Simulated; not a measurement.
A structure of (CsPbCl3)4/(CsPbBr3)4 cubic perovskite (001) superlattice on CsPbBr3 +3.0% (CsPbCl3 and CsPbBr3 held in this type, which need not be the stable form; untilted, as the cell's symmetry holds it, where a distortion can lie lower) off equilibrium:

```yaml
crystal:
  lattice:
    - [6.18000, 0.00000, 0.00000]
    - [0.00000, 6.18000, 0.00000]
    - [0.00000, 0.00000, 45.15600]
  atoms:
    - { symbol: Cs, position: [0.00000, 0.00000, 0.00000] }
    - { symbol: Cl, position: [0.50000, 0.50000, 0.00000] }
    - { symbol: Pb, position: [0.50000, 0.50000, 0.05996] }
    - { symbol: Cl, position: [0.50000, 0.00000, 0.05996] }
    - { symbol: Cl, position: [0.00000, 0.50000, 0.05996] }
    - { symbol: Cs, position: [0.00000, 0.00000, 0.11992] }
    - { symbol: Cl, position: [0.50000, 0.50000, 0.11992] }
    - { symbol: Pb, position: [0.50000, 0.50000, 0.17988] }
    - { symbol: Cl, position: [0.50000, 0.00000, 0.17988] }
    - { symbol: Cl, position: [0.00000, 0.50000, 0.17988] }
    - { symbol: Cs, position: [0.00000, 0.00000, 0.23984] }
    - { symbol: Cl, position: [0.50000, 0.50000, 0.23984] }
    - { symbol: Pb, position: [0.50000, 0.50000, 0.29979] }
    - { symbol: Cl, position: [0.50000, 0.00000, 0.29979] }
    - { symbol: Cl, position: [0.00000, 0.50000, 0.29979] }
    - { symbol: Cs, position: [0.00000, 0.00000, 0.35975] }
    - { symbol: Cl, position: [0.50000, 0.50000, 0.35975] }
    - { symbol: Pb, position: [0.50000, 0.50000, 0.41971] }
    - { symbol: Cl, position: [0.50000, 0.00000, 0.41971] }
    - { symbol: Cl, position: [0.00000, 0.50000, 0.41971] }
    - { symbol: Cs, position: [0.00000, 0.00000, 0.48221] }
    - { symbol: Br, position: [0.50000, 0.50000, 0.48221] }
    - { symbol: Pb, position: [0.50000, 0.50000, 0.54725] }
    - { symbol: Br, position: [0.50000, 0.00000, 0.54725] }
    - { symbol: Br, position: [0.00000, 0.50000, 0.54725] }
    - { symbol: Cs, position: [0.00000, 0.00000, 0.61229] }
    - { symbol: Br, position: [0.50000, 0.50000, 0.61229] }
    - { symbol: Pb, position: [0.50000, 0.50000, 0.67734] }
    - { symbol: Br, position: [0.50000, 0.00000, 0.67734] }
    - { symbol: Br, position: [0.00000, 0.50000, 0.67734] }
    - { symbol: Cs, position: [0.00000, 0.00000, 0.74238] }
    - { symbol: Br, position: [0.50000, 0.50000, 0.74238] }
    - { symbol: Pb, position: [0.50000, 0.50000, 0.80742] }
    - { symbol: Br, position: [0.50000, 0.00000, 0.80742] }
    - { symbol: Br, position: [0.00000, 0.50000, 0.80742] }
    - { symbol: Cs, position: [0.00000, 0.00000, 0.87246] }
    - { symbol: Br, position: [0.50000, 0.50000, 0.87246] }
    - { symbol: Pb, position: [0.50000, 0.50000, 0.93750] }
    - { symbol: Br, position: [0.50000, 0.00000, 0.93750] }
    - { symbol: Br, position: [0.00000, 0.50000, 0.93750] }
```

These are PBE (plane waves to 420 eV, PAW) values and carry that method's errors. No spin–orbit coupling. Its k-point mesh 4×4×1, Fermi–Dirac width 0.01 eV.

### Question
What forces act on the atoms (eV/Å, in the order given), and what is the pressure?

### Answer
| atom | Fx | Fy | Fz |
|---|---|---|---|
| Cs1 | 0.000 | 0.000 | 0.056 |
| Cl2 | 0.000 | 0.000 | -0.465 |
| Pb3 | 0.000 | 0.000 | -0.059 |
| Cl4 | 0.000 | 0.000 | 0.001 |
| Cl5 | 0.000 | 0.000 | 0.001 |
| Cs6 | 0.000 | 0.000 | -0.001 |
| Cl7 | 0.000 | 0.000 | 0.004 |
| Pb8 | 0.000 | 0.000 | -0.004 |
| Cl9 | 0.000 | 0.000 | 0.001 |
| Cl10 | 0.000 | 0.000 | 0.001 |
| Cs11 | 0.000 | 0.000 | 0.000 |
| Cl12 | 0.000 | 0.000 | 0.006 |
| Pb13 | 0.000 | 0.000 | -0.005 |
| Cl14 | 0.000 | 0.000 | -0.001 |
| Cl15 | 0.000 | 0.000 | -0.001 |
| Cs16 | 0.000 | 0.000 | 0.013 |
| Cl17 | 0.000 | 0.000 | 0.029 |
| Pb18 | 0.000 | 0.000 | -0.100 |
| Cl19 | 0.000 | 0.000 | -0.002 |
| Cl20 | 0.000 | 0.000 | -0.002 |
| Cs21 | 0.000 | 0.000 | -0.049 |
| Br22 | 0.000 | 0.000 | 0.478 |
| Pb23 | 0.000 | 0.000 | 0.031 |
| Br24 | 0.000 | 0.000 | -0.002 |
| Br25 | 0.000 | 0.000 | -0.002 |
| Cs26 | 0.000 | 0.000 | 0.001 |
| Br27 | 0.000 | 0.000 | 0.005 |
| Pb28 | 0.000 | 0.000 | -0.002 |
| Br29 | 0.000 | 0.000 | 0.000 |
| Br30 | 0.000 | 0.000 | 0.000 |
| Cs31 | 0.000 | 0.000 | -0.001 |
| Br32 | 0.000 | 0.000 | 0.002 |
| Pb33 | 0.000 | 0.000 | -0.003 |
| Br34 | 0.000 | 0.000 | 0.002 |
| Br35 | 0.000 | 0.000 | 0.002 |
| Cs36 | 0.000 | 0.000 | -0.010 |
| Br37 | 0.000 | 0.000 | -0.012 |
| Pb38 | 0.000 | 0.000 | 0.093 |
| Br39 | 0.000 | 0.000 | -0.001 |
| Br40 | 0.000 | 0.000 | -0.001 |

Pressure: -0.69 GPa.
